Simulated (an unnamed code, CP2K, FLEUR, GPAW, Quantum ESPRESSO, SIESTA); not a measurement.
## One structure in several programs: Ba2N (R-3m, 3 atoms in the cell)

Self-consistent single point.

```
CELL_PARAMETERS angstrom
      2.05983     1.18924     7.81543
     -2.05983     1.18924     7.81543
      0.00000    -2.37848     7.81543
ATOMIC_POSITIONS crystal
  Ba 0.73193 0.73193 0.73193
  Ba 0.26807 0.26807 0.26807
  N  0.00000 0.00000 0.00000
```

All programs got the same cell, k-point mesh and kind of occupations (in the unnamed code's words: kpoints.mp_grid.grid = 8 8 8; scf.occupations.method = fermi_dirac; scf.occupations.width = 0.0037 Ry); potentials, basis and cutoffs are each program's usual ones.

| code | model | pressure (GPa) | largest force (eV/Å) | k-points | cutoff |
|---|---|---|---|---|---|
| GPAW | LDA (Perdew-Wang 92), GPAW PAW datasets LDA (gpaw-data 1.0.1) | – | 0.622 | 65 | 900 eV |
| unnamed code | LDA (PW92), PAW files made with PBE | -4.54 | 0.717 | 65 | default |
| SIESTA | LDA PW92, numerical atomic orbitals DZP, PseudoDojo LDA standard norm-conserving potentials (rewritten from UPF to PSML) | 2.38 | 0.507 | 296 | grid 350 Ry |
| CP2K | LDA (Pade form), GPW, DZVP-MOLOPT-SR-GTH basis, GTH-PADE potentials (GTH_POTENTIALS) | -3.38 | 0.467 | 260 | grid 500 Ry |
| Quantum ESPRESSO | LDA (PZ), GBRV 1.5 ultrasoft (LDA) pseudopotentials | -4.24 | 0.651 | 65 | 40 Ry |
| FLEUR | LDA (Perdew-Zunger), all-electron FLAPW (FLEUR), scalar-relativistic valence | – | 0.709 | 65 | Kmax 4.6 1/bohr |

A dash marks a value that a program does not give, or that is left out as unsure.

The spread over the programs that give each value: pressure within 6.92 GPa; size of the largest force, whatever its direction, within 0.250 eV/Å.

The starting cell comes from a database of computed structures (which also holds hypothetical and non-ambient phases and stackings), without a prior relaxation at this level. Its lattice was rescaled by a random factor within 2.5 % of one. On the unnamed code's run: In the base run, with a pressure of about -4 GPa the cell is away from its equilibrium volume at this level.

### Question
Why do the programs differ, and what cannot be compared?

### Answer
Differences of this kind can come from the potentials, where these differ, and from what each basis and cutoff leave unconverged. The zero of total energies and Fermi levels follows the potentials and each program's conventions, so they are not compared here. SIESTA and CP2K use small atom-centred bases, whose incompleteness enters pressures, forces and empty levels differently from a plane-wave cutoff. FLEUR treats all electrons, but the usual bases taken here (sphere radii, linearisation, local orbitals, empty states) were not tested for convergence, so the values are no reference for the others. The unnamed code's pressure is given at a fixed set of plane waves, as the other plane-wave codes print theirs; with its correction for the finite basis it is -4.45 GPa. The unnamed code's smearing width was typed in Ry to four decimals, so it matches the others to a few per cent. The pressure of GPAW is left out: its cutoff lies under the one at which its stress was checked. The same LDA comes in different parametrisations, which differ slightly. The programs reduce the same mesh by symmetry to different extents, which changes the work and not the result. In the pressure, SIESTA (by 6.76) and CP2K (by 1.00) lie more than 1 GPa from the median of the plane-wave programs. In the force vectors, SIESTA (by 1.158) and CP2K (by 0.184) lie more than 0.08 eV/Å from the median of the plane-wave programs. SIESTA's difference exceeds its own largest force because its forces on the Ba atoms point the opposite way.

Left out of this page: ABINIT (with a known weakness of the program); Elk (not drawn, or without a comparable value).

The unnamed code is an electronic-structure program.

Keys are those of the unnamed code.
